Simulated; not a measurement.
MgO, response to strain

Base system: MgO in the rock salt structure (space group Fm-3m, No. 225; a = 4.2544 Å). Axes: x, y, z lie along the cube axes.

Strains are applied to the cell and any free atomic positions relax; under biaxial strain the out-of-plane vector relaxes too.

The values are results of PBE (PAW, scalar-relativistic without spin-orbit coupling), earlier PAW set, not measurements.

```tsv
variant	electron mass	space group	band gap
base	0.34 mₑ (at Γ)	Fm-3m (No. 225)	4.46 eV
biaxial strain −1.33 %, plane normal [001], relaxed out of plane	–	I4/mmm (No. 139)	4.59 eV
biaxial strain +1.16 %, plane normal [110], relaxed out of plane	0.33 mₑ (at Γ)	Immm (No. 71)	4.23 eV
isotropic strain −3.52 %	(withheld)	Fm-3m (No. 225)	(withheld)
tensor shear ε_xz = +1.38 %	0.34 mₑ (at Γ)	Immm (No. 71)	4.35 eV
```

Question: Some entries are withheld; estimate them.

Answer: 
- isotropic strain −3.52 %, electron mass: 0.38 mₑ (at Γ)
- isotropic strain −3.52 %, band gap: 5.54 eV

A biaxial case was relaxed in a doubled cell and then solved in the primitive one. Effective masses come from finite differences of ±0.01 Å⁻¹. Stability against distortions was not tested.
